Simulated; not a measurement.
Consider NbN in the rock salt structure (space group Fm-3m, No. 225).

```
CELL_PARAMETERS angstrom
      0.00000     2.20563     2.20563
      2.20563     0.00000     2.20563
      2.20563     2.20563     0.00000
ATOMIC_POSITIONS crystal
  N  0.00000 0.00000 0.00000
  Nb 0.50000 0.50000 0.50000
```

Method: r2SCAN (PAW, scalar-relativistic without spin-orbit coupling).

Before the change:

The volume per atom is 10.73 Å³.

Modification: a hydrostatic pressure of 18 GPa.

Question: What happens to the volume per atom?

Answer: The volume per atom shrinks by 0.52 Å³ (10.73 Å³ → 10.21 Å³).

Load acts through the strain it causes; cell and atoms are relaxed under it. Stability against distortions was not tested. No other phases were tried under pressure. All final runs are without spin polarisation.
